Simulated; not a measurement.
Consider BaS in the rock salt structure (space group Fm-3m, No. 225).

```
BaS
1.0
    0.00000     3.21440     3.21440
    3.21440     0.00000     3.21440
    3.21440     3.21440     0.00000
Ba S
1 1
Direct
  0.00000   0.00000   0.00000
  0.50000   0.50000   0.50000
```

Cartesian axes are those of the cell as printed.

All numbers come from PBE, spin-orbit coupling left out.

Before the change:

| Item | Result |
|---|---|
| Smallest direct gap | 2.35 eV |
| Valence-band top at Γ | 0.00, 0.00, 0.00 eV |

Perturbation: the cell is compressed by 3.00 % along z with no lateral relaxation; the atoms relax in the strained cell.

Question: Predict the new smallest direct gap, valence-band top at Γ and stress.

Answer: The smallest direct gap falls by 0.14 eV (2.35 eV → 2.21 eV); the valence-band top at Γ (three highest levels, from the VBM) changes from 0.00, 0.00, 0.00 eV to 0.00, -0.10, -0.10 eV; the stress (xx, yy, zz, yz, xz, xy; compression positive) amounts to (0.55, 0.55, 3.29, 0.00, 0.00, 0.00) GPa.

Stability against distortions was not tested.
